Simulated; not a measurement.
# Bulk modulus B0 of PbI2 (R-3m, No. 166, 6 atoms in the cell; start mp-569595) at several levels of theory

No measured value is used here.

| level (code) | value (GPa) | cell (Å³/atom) |
|---|---|---|
| LDA | 16.4 | 39.33 |
| PBE | 2.09 | 49.50 |
| PBEsol | 8.16 | 42.33 |
| r²SCAN | ? | 45.31 |

Problem. Complete the blanks.

Solution. 
- r²SCAN, value (GPa): 7.93

Density-functional levels without +SOC have no spin–orbit coupling. LDA, PBE, PBEsol, r²SCAN: the bulk modulus is −V dP/dV from two relaxed cells at ±2 % in volume. LDA, PBE, PBEsol, r²SCAN: the relaxation could not lower the start's symmetry, so the cell can be a saddle point above a distorted one. Each level is taken at its own relaxed cell. Cutoffs differ between the levels. The program's density-functional and Hartree–Fock values are scalar-relativistic unless marked +SOC, with PAW data made under PBE.

A start named mp-… is a Materials Project structure, which need not be a measured phase.
